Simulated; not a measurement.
# MgS, response to strain

Start from MgS in the rock salt structure (space group Fm-3m, No. 225; a = 5.129 Å). Axes: x, y, z lie along the cube axes.

Strains are applied to the cell and any free atomic positions relax.

Computed with LDA (PAW; 420 eV plane waves; no spin-orbit coupling).

Notes on the quantities. energy relative to the base: free energy F.

| case | energy relative to the base | volume per atom | electron mass | gap character |
|---|---|---|---|---|
| base | 0 meV/atom | 16.87 Å³ | 0.53 mₑ along k, 0.28 mₑ across (at X) | indirect, Γ → X |
| uniaxial strain ε_zz = −3.00 % | +8.7 meV/atom | 16.36 Å³ | 0.50 mₑ along k, 0.30 mₑ across (at X) | indirect, Γ → M |
| uniaxial strain ε_zz = −2.50 % | … | 16.45 Å³ | 0.51 mₑ along k, 0.29 mₑ across (at X) | indirect, Γ → M |
| uniaxial strain ε_zz = −2.00 % | +3.7 meV/atom | 16.53 Å³ | 0.51 mₑ along k, 0.29 mₑ across (at X) | indirect, Γ → M |
| uniaxial strain ε_zz = −1.50 % | … | 16.62 Å³ | 0.52 mₑ along k, 0.29 mₑ across (at X) | indirect, Γ → M |
| uniaxial strain ε_zz = −1.00 % | +0.9 meV/atom | 16.70 Å³ | 0.52 mₑ along k, 0.29 mₑ across (at X) | indirect, Γ → M |
| uniaxial strain ε_zz = +0.50 % | +0.2 meV/atom | 16.95 Å³ | 0.53 mₑ along k, 0.29 mₑ across (at X) | indirect, Γ → X |
| uniaxial strain ε_zz = +1.00 % | +0.8 meV/atom | 17.04 Å³ | 0.52 mₑ along k, 0.29 mₑ across (at X) | indirect, Γ → X |
| uniaxial strain ε_zz = +2.50 % | … | 17.29 Å³ | 0.52 mₑ along k, 0.29 mₑ across (at X) | indirect, Γ → X |
| uniaxial strain ε_zz = +3.00 % | +6.9 meV/atom | 17.37 Å³ | 0.52 mₑ along k, 0.29 mₑ across (at X) | indirect, Γ → X |

Q: Some entries are withheld; estimate them.

A: 
- uniaxial strain ε_zz = −2.50 %, energy relative to the base: +5.9 meV/atom
- uniaxial strain ε_zz = −1.50 %, energy relative to the base: +2.1 meV/atom
- uniaxial strain ε_zz = +2.50 %, energy relative to the base: +4.9 meV/atom

Effective masses come from finite differences of ±0.01 Å⁻¹. Along k means along the line from Γ to the band edge. Stability against distortions was not tested. Under gap character, k-point labels follow each cell's own Brillouin zone: M of the compressed cells is the cubic X point along z. The electron masses keep the cubic label X throughout.
